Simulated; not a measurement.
# A computed series for BaTe: response to strain

Consider BaTe in the rock salt structure (space group Fm-3m, No. 225).

```
BaTe
1.0
    0.00000     3.47069     3.47069
    3.47069     0.00000     3.47069
    3.47069     3.47069     0.00000
Ba Te
1 1
Direct
  0.00000   0.00000   0.00000
  0.50000   0.50000   0.50000
```

Cartesian axes are those of the cell as printed.

Strains are applied to the cell and any free atomic positions relax; under biaxial strain the out-of-plane vector relaxes too.

Computed with PBEsol, no SOC.

Candidates:
(a) biaxial strain −2.08 %, plane normal [111], relaxed out of plane
(b) biaxial strain −0.83 %, plane normal [111], relaxed out of plane
(c) biaxial strain +2.08 %, plane normal [111], relaxed out of plane
(d) biaxial strain −1.25 %, plane normal [111], relaxed out of plane
(e) biaxial strain +0.83 %, plane normal [111], relaxed out of plane

Problem. Order them by out-of-plane strain, lowest first.

Solution. (c) biaxial strain +2.08 %, plane normal [111], relaxed out of plane (-2.24 %), (e) biaxial strain +0.83 %, plane normal [111], relaxed out of plane (-0.88 %), (b) biaxial strain −0.83 %, plane normal [111], relaxed out of plane (+0.87 %), (d) biaxial strain −1.25 %, plane normal [111], relaxed out of plane (+1.31 %), (a) biaxial strain −2.08 %, plane normal [111], relaxed out of plane (+2.16 %)

Stability against distortions was not tested.
